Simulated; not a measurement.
# MoSi2: response to strain

The reference is MoSi2 (space group I4/mmm, No. 139; relaxed with 0.1 eV smearing).

```yaml
crystal:
  lattice:
    - [-1.60839, 1.60839, 3.93729]
    - [1.60839, -1.60839, 3.93729]
    - [1.60839, 1.60839, -3.93729]
  atoms:
    - { symbol: Si, position: [0.66492, 0.66492, 0.00000] }
    - { symbol: Si, position: [0.33508, 0.33508, 0.00000] }
    - { symbol: Mo, position: [0.00000, 0.00000, 0.00000] }
```

Cartesian axes are those of the cell as printed.

Strains are applied to the cell and any free atomic positions relax.

Level of theory: PBE (plane waves to 420 eV, PAW, scalar-relativistic without spin-orbit coupling).

Notes on the quantities. energy relative to the base: free energy F; pressure: mean of the normal stresses, compression positive.

```json
[
 {"change": "base", "energy relative to the base": "0 meV/atom", "shortest interatomic distance": "2.597 Å", "pressure": "0.0 GPa"},
 {"change": "tensor shear ε_xz = +0.86 %", "energy relative to the base": "+2.4 meV/atom", "shortest interatomic distance": "2.598 Å", "pressure": "0.1 GPa"},
 {"change": "tensor shear ε_xz = +0.57 %", "energy relative to the base": "?", "shortest interatomic distance": "2.597 Å", "pressure": "0.0 GPa"},
 {"change": "tensor shear ε_xz = +0.29 %", "energy relative to the base": "+0.3 meV/atom", "shortest interatomic distance": "2.597 Å", "pressure": "0.0 GPa"},
 {"change": "tensor shear ε_xz = +1.71 %", "energy relative to the base": "+9.6 meV/atom", "shortest interatomic distance": "2.595 Å", "pressure": "0.3 GPa"},
 {"change": "tensor shear ε_xz = +1.43 %", "energy relative to the base": "+6.7 meV/atom", "shortest interatomic distance": "2.597 Å", "pressure": "0.2 GPa"},
 {"change": "tensor shear ε_xz = +1.14 %", "energy relative to the base": "+4.3 meV/atom", "shortest interatomic distance": "2.598 Å", "pressure": "0.1 GPa"}
]
```

**Question.** Complete the table.

**Answer.** 
- tensor shear ε_xz = +0.57 %, energy relative to the base: +1.1 meV/atom

Whether these cells are dynamically stable was not tested. The final runs are not spin-polarised.

The program is a quantum-chemistry and plane-wave code.
